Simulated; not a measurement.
**In(As,Sb) alloys, zinc blende start, 54-atom cells**

Cells and atoms relaxed. Order is of the mixed sites (0 random, negative unlike neighbours favoured); cells of high symmetry are ordered arrangements. Sheared cells and those that changed their type are left out. Enthalpies are against end members in the zinc blende type.

The numbers are results of PBE (plane waves to 420 eV, PAW), not measurements. Scalar-relativistic, without spin–orbit coupling; with elements this heavy it can move edges by tenths of an eV.

```tsv
site fractions	space group	order in the first shell	volume (Å³/atom)	mixing enthalpy (meV a site of the first mixed sublattice)	PBE gap (eV)
As 0.074, Sb 0.926	Cm	-0.08	35.96	9	0.03
As 0.370, Sb 0.630	P1	+0.02	33.86	35	0.03
As 0.556, Sb 0.444	P1	0.00	32.57	38	0.01
```
